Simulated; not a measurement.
Base system: WS2 (space group P6_3/mmc, No. 194; a = 3.154 Å, c = 12.141 Å; layered, stacked along the Cartesian z axis).

Level of theory: PBE-D3(BJ)/PAW, scalar-relativistic without spin-orbit coupling.

Strains are applied to the cell and any free atomic positions relax.

One change was made to it. Results:

```tsv
quantity	base	after
pressure (mean of the normal stresses, compression positive)	0.00 GPa	-4.91 GPa
largest internal atomic displacement	–	0.061 Å
energy relative to the base (free energy F)	0 meV/atom	+21 meV/atom
```

### Question
What was done to the base?
A) isotropic strain +2.40 %
B) isotropic strain +1.20 %
C) isotropic strain +0.60 %

### Answer
A, isotropic strain +2.40 %. For comparison, the energy relative to the base in the other runs: isotropic strain +1.20 % gives +5.4 meV/atom; isotropic strain +0.60 % gives +1.4 meV/atom.

No phonon test of stability was made.
